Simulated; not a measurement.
Worked calculations on one periodic cell of amorphous Al32O48: Al32O48, 80 atoms, volume 956.1 Å³, made by a melt-quench on the CHGNet potential and relaxed with DFT. O atoms were pushed apart under 1.9 Å during the dynamics, to hinder bonds among them. It is a model cell: composition and starting density were chosen by hand, and all elements were melted together. These are PBE, scalar-relativistic without spin-orbit coupling (plane waves to 420 eV, PAW) values and carry that method's errors. Sampling: a 2×2×2 Γ-centred mesh; Fermi-Dirac width 0.02 eV; no spin polarisation. Its volume was relaxed, its shape was held as a cube, and it stands at a mean pressure of 0.0 GPa with stress components up to 0.9 GPa; the relaxation ran on the zone centre alone. Its density went from a set 2.79 to 2.83 g/cm³. The cell is small and was quenched far faster than a real film, so it is one sample of the glass.

Total energies at the same level (extrapolated to zero smearing): the glass cell -44544.939 eV at 0.0 GPa; corundum, relaxed, -5569.6090 eV for 10 atoms.

How much energy would crystallisation to that phase release at 0 K?

Per atom: -44544.939/80 − (-5569.6090/10) = -556.8117 − (-556.9609) = +0.1492 eV. A formula unit has 5 atoms, so this is 5 × 0.1492 = 0.746 eV, or 72 kJ/mol (1 eV = 96.485 kJ/mol). Read it as an upper bound for a slowly cooled glass; no measured value is set beside it.

Count formal charges (Al +3, O -2). What does the count lead one to expect at the Fermi level, and what does the calculation give?

32 × (+3) + 48 × (-2) = 0. The charges balance, so the anion-derived valence states can be full and a gap can open. On this mesh the highest filled and lowest empty level lie 3.15 eV apart; localised defect or tail levels set that (at the zone centre the more localised edge state sits most on one O atom with neighbours Al 1.70 Å, Al 1.74 Å), and the nearest spread-out levels lie 4.1 eV apart.
